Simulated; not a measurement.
The starting structures come from a database of crystals and need not be the phases stable at ambient conditions.

By PBEsol, the system below comes out a metal.

**Open channels of FeCo3 (P4/mmm, not sure to be the ambient phase, 4 atoms a cell, 10.7 Å³ an atom, -3 GPa at this level) against energy**

The numbers are results of PBEsol (plane waves, PAW), not measurements.

Direction: normal of (001); mesh across the current 38×38; rigid bands, no spin-orbit coupling. The ferromagnetic order is imposed.

```json
[
 {"E − E_F (eV)": "-1.5", "G/A, both spins (10¹⁵ S/m²)": "___"},
 {"E − E_F (eV)": "-1.3", "G/A, both spins (10¹⁵ S/m²)": "1.8"},
 {"E − E_F (eV)": "-1.1", "G/A, both spins (10¹⁵ S/m²)": "___"},
 {"E − E_F (eV)": "-0.9", "G/A, both spins (10¹⁵ S/m²)": "1.8"},
 {"E − E_F (eV)": "-0.7", "G/A, both spins (10¹⁵ S/m²)": "1.5"},
 {"E − E_F (eV)": "-0.5", "G/A, both spins (10¹⁵ S/m²)": "1.3"},
 {"E − E_F (eV)": "-0.3", "G/A, both spins (10¹⁵ S/m²)": "1.1"},
 {"E − E_F (eV)": "-0.1", "G/A, both spins (10¹⁵ S/m²)": "1.1"},
 {"E − E_F (eV)": "0.1", "G/A, both spins (10¹⁵ S/m²)": "1.2"},
 {"E − E_F (eV)": "0.3", "G/A, both spins (10¹⁵ S/m²)": "1.0"},
 {"E − E_F (eV)": "0.5", "G/A, both spins (10¹⁵ S/m²)": "1.2"},
 {"E − E_F (eV)": "0.7", "G/A, both spins (10¹⁵ S/m²)": "1.2"},
 {"E − E_F (eV)": "0.9", "G/A, both spins (10¹⁵ S/m²)": "1.2"},
 {"E − E_F (eV)": "1.1", "G/A, both spins (10¹⁵ S/m²)": "1.2"},
 {"E − E_F (eV)": "1.3", "G/A, both spins (10¹⁵ S/m²)": "1.1"},
 {"E − E_F (eV)": "1.5", "G/A, both spins (10¹⁵ S/m²)": "1.2"}
]
```

Question: What belongs in the gaps?

Answer: 
- -1.5, G/A, both spins (10¹⁵ S/m²): 1.9
- -1.1, G/A, both spins (10¹⁵ S/m²): 1.7
